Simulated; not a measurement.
Here is the system:

```
Nb
1.0
   -1.65574     1.65574     1.68885
    1.65574    -1.65574     1.68885
    1.65574     1.65574    -1.68885
Nb
1
Direct
  0.00000   0.00000   0.00000
```

No spin polarisation.

All numbers come from plane-wave PAW DFT at the PBE level (unnamed code 420 eV), without spin-orbit coupling. Γ-centred 28×28×28 mesh, Fermi–Dirac width 0.1 eV.

Task: Estimate the space group.

Result: I4/mmm (No. 139).

Task: What pressure (mean of the normal stresses, compression positive) does the calculation give?

Result: -3.2 GPa.

Task: What is the computed band gap?

Result: Zero.

The cells carry an imposed strain or load. No phonon test of stability was made. All final runs are without spin polarisation. The cell was made from Nb in the bcc (W type) structure (space group Im-3m, No. 229) by this change: uniaxial strain ε_zz = +2.00 %.
